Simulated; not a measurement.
Consider a 16-atom cell of (Ta,Al)(N,C) started in the rock salt structure, site fractions Ta 0.500, Al 0.500, N 0.500, C 0.500, short-range order -0.17 in the first shell of the mixed sites (0 is random, a negative value favours unlike neighbours), space group P1 at the end. Its relaxed structure:

```
CELL_PARAMETERS angstrom
      0.01721     4.33993     4.31295
      4.29331     0.01581     4.31454
      4.30757     4.35587     0.00137
ATOMIC_POSITIONS crystal
  Ta 0.00293 0.99091 0.99875
  Al 0.00187 0.99879 0.50198
  Al 0.00169 0.50346 0.99726
  Ta 0.99416 0.50763 0.49119
  Ta 0.50761 0.99434 0.00500
  Al 0.49995 0.99781 0.50113
  Ta 0.49331 0.50537 0.99672
  Al 0.49957 0.49956 0.50175
  N  0.24489 0.24483 0.25530
  N  0.25502 0.25743 0.74502
  C  0.24682 0.75249 0.26236
  C  0.25208 0.74908 0.74155
  N  0.74816 0.25106 0.26229
  C  0.75184 0.24734 0.73821
  C  0.74392 0.74575 0.25574
  N  0.75619 0.75417 0.74574
```

Method: r2SCAN (plane waves to 500 eV, PAW). Scalar-relativistic, without spin–orbit coupling; the runs are not spin-polarised. Its k-point mesh 6×6×6, Fermi–Dirac width 0.05 eV.

Work out the volume per atom and the bond lengths from the relaxed structure above.

The volume per atom is 10.04 Å³, the C–Ta bonds is 2.167 Å on average, from 2.108 to 2.221 (13) and the Al–N bonds comes out as 2.145 Å on average, from 2.094 to 2.183 (13). The N–Ta bonds is 2.200 Å on average, from 2.141 to 2.259 (11) and the Al–C bonds comes out as 2.121 Å on average, from 2.081 to 2.150 (11). Each atom keeps six neighbours of the other sublattice, as in ideal rock salt.
